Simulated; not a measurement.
Base system: Ba in the bcc (W type) structure (space group Im-3m, No. 229; a = 5.024 Å; relaxed with 0.1 eV smearing). Axes: x, y, z lie along the cube axes.

All numbers come from PBE, without spin-orbit coupling, earlier PAW set.

Base values:

The pressure is 0.0 GPa. The shortest interatomic distance is 8.222 bohr.

Perturbation: a pure shear with ε_yz = ε_zy = 0.0065; the atoms relax in the strained cell.

Question: What does the calculation give for the energy relative to the base after the change?

Answer: The energy grows by 0.3 meV/atom.

Question: Predict the new pressure.

Answer: The pressure (mean of the normal stresses, compression positive) stays 0.0 GPa.

Question: How does this affect the shortest interatomic distance?

Answer: The shortest interatomic distance drops by 0.0356 bohr to 8.187 bohr.

No phonon test of stability was made.
